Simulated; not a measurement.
# Pressure series in KBr

The reference is KBr in the rock salt structure (space group Fm-3m, No. 225; a = 6.705 Å).

Cell and atoms are relaxed at each pressure.

Computed with PBE, PAW, 420 eV (no spin-orbit coupling).

Computed cases, in order: pressure −2 GPa; pressure −1 GPa; 0 GPa (base); pressure 0.3 GPa; pressure 0.7 GPa; pressure 1.5 GPa; pressure 3 GPa; pressure 5 GPa; pressure 7.5 GPa; pressure 10 GPa.

Q: Between which two neighbouring cases does the gap turn between direct and indirect?

A: Between pressure 7.5 GPa (5.17 eV, direct at Γ) and pressure 10 GPa (5.33 eV, indirect, Γ → X). The whole series: pressure −2 GPa: 3.65 eV, direct at Γ; pressure −1 GPa: 4.09 eV, direct at Γ; 0 GPa (base): 4.31 eV, direct at Γ; pressure 0.3 GPa: 4.37 eV, direct at Γ; pressure 0.7 GPa: 4.43 eV, direct at Γ; pressure 1.5 GPa: 4.55 eV, direct at Γ; pressure 3 GPa: 4.74 eV, direct at Γ; pressure 5 GPa: 4.95 eV, direct at Γ; pressure 7.5 GPa: 5.17 eV, direct at Γ; pressure 10 GPa: 5.33 eV, indirect, Γ → X.

Load acts through the strain it causes; cell and atoms are relaxed under it. Stability against distortions was not tested. All cases keep the rock salt structure. Real KBr takes the CsCl structure under pressure, so the rock salt cells at 7.5 and 10 GPa, between which the gap turns indirect, are hypothetical. The CsCl phase was not computed.
